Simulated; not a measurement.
Subject: the surface energy of the Na3Bi(0001) slab, the mean of its two faces. Reaction: 4 Na3Bi (P6₃/mmc) → cell A.

Cell A: a slab of Na3Bi (P6₃/mmc) cut along (0001), 16 atoms, hexagonal cell of 5.48 Å (26.0 Å²), symmetry P-3m1 within 0.02 Å, 17.6 Å thick under 16 Å of vacuum, in-plane vectors held at the crystal's; planes from bottom to top: (Na | NaBi | Na) × 4; all atoms within 0.5 Å of the crystal's sites, in a cell too small to show a reconstruction; spin state with PBE: run without spin, k-point mesh 10×10×1.
```
CELL_PARAMETERS angstrom
      5.47665     0.00000     0.00000
     -2.73832     4.74292     0.00000
      0.00000     0.00000    33.88143
ATOMIC_POSITIONS crystal
  Na 0.33333 0.66667 0.47587
  Na 0.66667 0.33333 0.24036
  Na 0.66667 0.33333 0.33367
  Na 0.33333 0.66667 0.37859
  Na 0.00000 0.00000 0.28727
  Na 0.00000 0.00000 0.42764
  Bi 0.66667 0.33333 0.42834
  Bi 0.33333 0.66667 0.28135
  Na 0.33333 0.66667 0.75964
  Na 0.66667 0.33333 0.52413
  Na 0.66667 0.33333 0.62141
  Na 0.33333 0.66667 0.66633
  Na 0.00000 0.00000 0.57236
  Na 0.00000 0.00000 0.71273
  Bi 0.66667 0.33333 0.71865
  Bi 0.33333 0.66667 0.57166
```

Reference: Na3Bi (P6₃/mmc), 8 atoms in the cell, the relaxed perfect crystal repeated, atoms not moved again, k-point mesh 10×10×5 on the run's own vectors.

Plane-wave PAW calculations with the program, its default PAW set, cutoff 420 eV. The structures are at rest with PBE, within the held lattices. Neutral cells; Fermi-Dirac smearing of at most 0.10 eV in the solids, energies taken to zero width. A dispersion term (D3(BJ), or D4 for r2SCAN) was computed beside these levels and is taken off wherever the name lacks it. Static lattices, no vibrational contributions. No structure search was made; lower ones may exist. Spin-orbit coupling is left out. Values are for these cell sizes.

Task: Predict the value from PBE.

Result: 0.24 J/m², for 4 Na3Bi (P6₃/mmc) → cell A.
